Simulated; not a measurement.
Defect: Se vacancy in monolayer InSe, neutral cell. These are PBE, PAW (plane waves to 420 eV) values and carry that method's errors.

36-site cell at the relaxed PBE lattice, the Γ point alone, smearing 0.01 eV, spin-restricted, no finite-size correction. Static, classical nuclei. The charge state is imposed; whether it is stable for some Fermi level was not computed. Forms of the defect that were not tried may lie lower.

Barriers: single points on a 2×2×1 k-point mesh through Γ at the bands' geometries (they differ from the bands' own by up to 0.33 eV, and are uncertain by about as much).

Relaxed starting cell (atoms counted from 1):

```
In18Se17
1.0
   12.25651     0.00000     0.00000
   -6.12825    10.61445     0.00000
    0.00000     0.00000    20.00000
In Se
18 17
Direct
  0.12239   0.21130   0.56992
  0.11037   0.55523   0.57340
  0.12275   0.91158   0.56998
  0.42070   0.21016   0.57017
  0.44479   0.55606   0.57138
  0.44484   0.88853   0.57138
  0.77795   0.22281   0.57343
  0.77793   0.55507   0.57344
  0.77741   0.88861   0.57138
  0.11402   0.21939   0.42722
  0.11031   0.55509   0.43212
  0.11400   0.89440   0.42730
  0.43897   0.21937   0.42751
  0.44544   0.55729   0.43048
  0.44544   0.88796   0.43047
  0.77816   0.22295   0.43213
  0.77817   0.55509   0.43213
  0.77609   0.88794   0.43048
  0.22099   0.43605   0.63314
  0.22106   0.78499   0.63311
  0.54813   0.11225   0.63307
  0.54796   0.43553   0.63306
  0.55574   0.77775   0.63641
  0.89756   0.11239   0.63311
  0.88883   0.44438   0.63803
  0.89769   0.78514   0.63306
  0.22225   0.11106   0.35826
  0.22282   0.44597   0.36801
  0.22284   0.77667   0.36800
  0.55659   0.11051   0.36800
  0.55657   0.44586   0.36802
  0.55568   0.77773   0.36570
  0.88742   0.11055   0.36804
  0.88892   0.44438   0.36801
  0.88745   0.77674   0.36802
```

End state 1 differs by these moves (Å; atoms that move under 0.08 Å are left out):

```csv
atom,element,Δx,Δy,Δz
1,In,-0.43,-0.01,0.00
3,In,0.00,-0.24,0.03
4,In,0.21,0.13,0.06
7,In,0.20,-0.12,-0.07
9,In,0.00,0.24,-0.03
10,In,-0.11,0.00,0.01
12,In,0.01,-0.07,0.06
13,In,0.04,0.04,0.09
16,In,0.05,-0.04,-0.10
18,In,0.01,0.07,-0.06
19,Se,-0.08,-0.01,0.00
20,Se,0.05,-0.08,0.07
21,Se,0.19,0.00,0.00
22,Se,0.03,0.09,0.10
23,Se,0.05,0.08,-0.07
24,Se,3.88,0.00,0.00
25,Se,0.03,-0.09,-0.10
26,Se,-0.13,0.00,0.00
27,Se,0.01,-0.01,0.19
33,Se,0.01,0.01,-0.20
```

Estimate the forward and backward barriers to end state 1 that PBE, PAW returns for this input.

forward 1.39 eV, backward 1.39 eV; at the saddle point atom 24 has neighbours In at 2.57, 2 In at 2.81 Å. The saddle point's order was not checked, and it lies on a symmetry element of the cell, where a band can be held.
